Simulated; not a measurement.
The reference is HfB₂ (space group P6/mmm, No. 191; a = 3.1457 Å, c = 3.4863 Å; relaxed with 0.1 eV smearing). Axes: x lies along a and z along c of the hexagonal cell.

(Cell as relaxed with PBE.)

Levels (PAW): PBE (420 eV, no spin-orbit coupling); PBEsol (420 eV, no SOC).

Each level relaxes its own structure.

```tsv
base	PBE	PBEsol
volume per atom	9.96 Å³	9.73 Å³
lattice parameter a	314.6 pm	312.8 pm
band gap	zero	zero
```

Now apply this change: tensor shear ε_xz = +2.52 % (engineering shear γ = 0.0504), atoms relaxed at fixed cell.

| quantity | PBE | PBEsol |
|---|---|---|
| energy relative to the base (free energy F) | +20 meV/atom | (withheld) |
| shortest interatomic distance | 181.6 pm | (withheld) |
| pressure (mean of the normal stresses, compression positive) | 0.8 GPa | (withheld) |
| band gap | zero | (withheld) |

What does PBEsol give?


- energy relative to the base (free energy F), PBEsol: +21 meV/atom
- shortest interatomic distance, PBEsol: 180.6 pm
- pressure (mean of the normal stresses, compression positive), PBEsol: 0.9 GPa
- band gap, PBEsol: zero

PBE's energy relative to the base lies 0.9 meV/atom below PBEsol's; PBE's shortest interatomic distance lies 1.0 pm above PBEsol's (0.6 %); the two agree on the band gap. Neither level is exact; PBEsol is the comparison here, not a measurement.

The cells carry an imposed strain or load. Stability against distortions was not tested. The final runs are not spin-polarised.
